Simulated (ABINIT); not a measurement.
A self-consistent single point of YTi2Ga4 (I4/mmm, 7 atoms in the cell) with ABINIT

Method of the run: PBEsol, norm-conserving pseudopotentials (PseudoDojo nc-sr-04 PBEsol standard) (plane waves; ABINIT 10.0.3).

Input as run:

```
# Y(TiGa2)2, PseudoDojo nc-sr-04 PBEsol standard
pp_dirpath "./"
pseudos "Y.upf, Ti.upf, Ga.upf"
acell 10.4421631214 10.4421631214 10.4421631214
rprim
        -0.6140200117    0.6140200117    0.4959423863
         0.6140200117   -0.6140200117    0.4959423863
         0.6140200117    0.6140200117   -0.4959423863
natom 7
ntypat 3
znucl 39 22 31
typat 1 2 2 3 3 3 3
xred
         0.0000000000    0.0000000000    0.0000000000
         0.7500000000    0.2500000000    0.5000000000
         0.2500000000    0.7500000000    0.5000000000
         0.3034900000    0.6965100000    0.0000000000
         0.6965100000    0.3034900000    0.0000000000
         0.6965100000    0.6965100000    0.3930200000
         0.3034900000    0.3034900000    0.6069800000
ecut 42
occopt 7
tsmear 0.00499791
nband 55
kptopt 1
ngkpt 5 5 5
nshiftk 1
shiftk 0 0 0
nstep 80
tolvrs 1.0e-10
prtwf 0
prtden 0
```

Log, with long lists cut:

```
 Symmetries : space group I4/m m m (#139); Bravais tI (body-center tetrag.)

 -outvars: echo values of preprocessed input variables --------
            acell      1.0442163121E+01  1.0442163121E+01  1.0442163121E+01 Bohr
             ecut      4.20000000E+01 Hartree
              ixc     -116133
         kptrlatt        5    0    0      0    5    0      0    0    5
          kptrlen      5.17871130E+01
            natom           7
            nband          55
            ngfft          64      64      64
             nkpt          18
            nstep          80
             nsym          16
           ntypat           3
           occopt           7
            rprim     -6.1402001170E-01  6.1402001170E-01  4.9594238630E-01
                       6.1402001170E-01 -6.1402001170E-01  4.9594238630E-01
                       6.1402001170E-01  6.1402001170E-01 -4.9594238630E-01
          spgroup         139
           tolvrs      1.00000000E-10
           tsmear      4.99791000E-03 Hartree
            typat      1  2  2  3  3  3  3
             xred      0.0000000000E+00  0.0000000000E+00  0.0000000000E+00
                       7.5000000000E-01  2.5000000000E-01  5.0000000000E-01
                       2.5000000000E-01  7.5000000000E-01  5.0000000000E-01
                       3.0349000000E-01  6.9651000000E-01  0.0000000000E+00
                       6.9651000000E-01  3.0349000000E-01  0.0000000000E+00
                       6.9651000000E-01  6.9651000000E-01  3.9302000000E-01
                       3.0349000000E-01  3.0349000000E-01  6.0698000000E-01
            znucl       39.00000   22.00000   31.00000

== DATASET  1 ==================================================================

 Real(R)+Recip(G) space primitive vectors, cartesian coordinates (Bohr,Bohr^-1):
 R(1)= -6.4116971  6.4116971  5.1787113  G(1)=  0.0000000  0.0779825  0.0965491
 R(2)=  6.4116971 -6.4116971  5.1787113  G(2)=  0.0779825  0.0000000  0.0965491
 R(3)=  6.4116971  6.4116971 -5.1787113  G(3)=  0.0779825  0.0779825  0.0000000
 Unit cell volume ucvol=  8.5158439E+02 bohr^3
 Angles (23,13,12)=  1.04238506E+02  1.04238506E+02  1.20536177E+02 degrees

 getcut: wavevector=  0.0000  0.0000  0.0000  ngfft=  64  64  64
         ecut(hartree)=     42.000   => boxcut(ratio)=   2.10097

12 -116133 2 -1 1746                          pspcod,pspxc,lmax,lloc,mmax
     nproj     2     2     2

12 -116133 2 -1 1586                          pspcod,pspxc,lmax,lloc,mmax
     nproj     2     2     2

12 -116133 2 -1 1902                          pspcod,pspxc,lmax,lloc,mmax
     nproj     2     2     2

   1.27128807E+04                                ecore*ucvol(ha*bohr**3)

_setup2: Arith. and geom. avg. npw (full set) are   11070.616   11070.612

--- !BeginCycle
solver: {iscf: 7, nstep: 80, nline: 4, wfoptalg: 0, }
tolerances: {tolvrs: 1.00E-10, }
...

     iter   Etot(hartree)      deltaE(h)  residm     vres2
 ETOT  1  -457.22087118211    -4.572E+02 3.957E-01 1.321E+04
 ETOT  2  -461.97642247643    -4.756E+00 3.837E-02 3.284E+04
 ETOT  3  -464.59518283308    -2.619E+00 7.198E-02 3.233E+03
 ETOT  4  -464.74300165774    -1.478E-01 2.437E-02 1.946E+03
 ETOT  5  -464.88023235711    -1.372E-01 2.353E-02 5.871E+02
 ETOT  6  -464.92722961547    -4.700E-02 7.788E-03 1.263E+02
   [... 7 lines left out ...]
 ETOT 14  -464.93907762271    -1.745E-09 6.931E-04 4.192E-08
 ETOT 15  -464.93907762302    -3.178E-10 8.709E-04 2.601E-08
 ETOT 16  -464.93907762308    -5.411E-11 3.738E-04 2.684E-09
 ETOT 17  -464.93907762311    -3.479E-11 1.052E-03 1.836E-10
 ETOT 18  -464.93907762311     2.387E-12 4.124E-04 1.910E-11

 At SCF step   18       vres2   =  1.91E-11 < tolvrs=  1.00E-10 =>converged.

 Cartesian components of stress tensor (hartree/bohr^3)
  sigma(1 1)=  1.62348324E-04  sigma(3 2)=  0.00000000E+00
  sigma(2 2)=  1.62348324E-04  sigma(3 1)=  0.00000000E+00
  sigma(3 3)=  1.54207634E-04  sigma(2 1)=  0.00000000E+00

 ----iterations are completed or convergence reached----

 reduced coordinates (array xred) for    7 atoms
       0.000000000000      0.000000000000      0.000000000000
       0.750000000000      0.250000000000      0.500000000000
       0.250000000000      0.750000000000      0.500000000000
       0.303490000000      0.696510000000      0.000000000000
       0.696510000000      0.303490000000      0.000000000000
       0.696510000000      0.696510000000      0.393020000000
       0.303490000000      0.303490000000      0.606980000000
 cartesian forces (eV/Angstrom) at end:
    1      0.00000000000000     0.00000000000000     0.00000000000000
    2      0.00000000000000     0.00000000000000     0.00000000000000
    3      0.00000000000000     0.00000000000000     0.00000000000000
    4      0.04014978961878    -0.04014978961878     0.00000000000000
    5     -0.04014978961878     0.04014978961878    -0.00000000000000
    6      0.04014978961878     0.04014978961878     0.00000000000000
    7     -0.04014978961878    -0.04014978961878     0.00000000000000
 frms,max,avg= 2.4780988E-02 4.0149790E-02   0.000E+00  0.000E+00  0.000E+00 e/A
 length scales= 10.442163121400 10.442163121400 10.442163121400 bohr
              =  5.525754732224  5.525754732224  5.525754732224 angstroms
 Fermi (or HOMO) energy (hartree) =   0.29202   Average Vxc (hartree)=  -0.42689
 Eigenvalues (hartree) for nkpt=  18  k points:
 kpt#   1, nband= 55, wtk=  0.00800, kpt=  0.0000  0.0000  0.0000 (reduced coord)
  -1.78508   -1.78212   -1.25878   -0.92333   -0.91876   -0.91876   -0.91607   -0.91607
  -0.90123   -0.52877   -0.52551   -0.52551   -0.24602   -0.24428   -0.24394   -0.24361
  -0.24203   -0.24203   -0.24106   -0.23987   -0.23987   -0.23888   -0.23888   -0.23886
  -0.23813   -0.23600   -0.23600   -0.23583   -0.23532   -0.23308   -0.23308   -0.23123
  -0.06866    0.07539    0.11899    0.11899    0.19530    0.20970    0.20970    0.24077
   0.24085    0.24085    0.26486    0.28496    0.29062    0.33624    0.33916    0.37757
   0.38002    0.38002    0.38470    0.38470    0.42853    0.44597    0.44612
      occupation numbers for kpt#   1
   2.00000    2.00000    2.00000    2.00000    2.00000    2.00000    2.00000    2.00000
   2.00000    2.00000    2.00000    2.00000    2.00000    2.00000    2.00000    2.00000
   2.00000    2.00000    2.00000    2.00000    2.00000    2.00000    2.00000    2.00000
   2.00000    2.00000    2.00000    2.00000    2.00000    2.00000    2.00000    2.00000
   2.00000    2.00000    2.00000    2.00000    2.00000    2.00000    2.00000    2.00000
   2.00000    2.00000    2.00000    1.95431    1.30660    0.00000    0.00000    0.00000
   0.00000    0.00000    0.00000    0.00000    0.00000    0.00000    0.00000
 prteigrs : prtvol=0 or 1, do not print more k-points.

--- !EnergyTerms
comment             : Components of total free energy in Hartree
kinetic             :  3.08786225395361E+02
hartree             :  1.10961715297380E+02
xc                  : -1.08121729413687E+02
Ewald energy        : -3.11627013236365E+02
psp_core            :  1.49285037586940E+01
local_psp           : -3.32990634204911E+02
non_local_psp       : -1.46874192269328E+02
internal            : -4.64937124672856E+02
'-kT*entropy'       : -1.95295025522762E-03
total_energy        : -4.64939077623111E+02
total_energy_eV     : -1.26516357127168E+04
band_energy         : -2.93794735496421E+01
...

-Cartesian components of stress tensor (GPa)         [Pressure= -4.6966E+00 GPa]
- sigma(1 1)=  4.77645180E+00  sigma(3 2)=  0.00000000E+00
- sigma(2 2)=  4.77645180E+00  sigma(3 1)=  0.00000000E+00
- sigma(3 3)=  4.53694448E+00  sigma(2 1)=  0.00000000E+00

 Calculation completed.
```

The run converged in 18 iterations.

The starting cell comes from a database of computed structures (which also holds hypothetical and non-ambient phases and stackings), without a prior relaxation at this level. Its lattice was rescaled by a random factor within 2.5 % of one. Spin polarisation is off. With a pressure of about -5 GPa the cell is away from its equilibrium volume at this level.

Cost on one core of a shared machine: roughly 20 min.
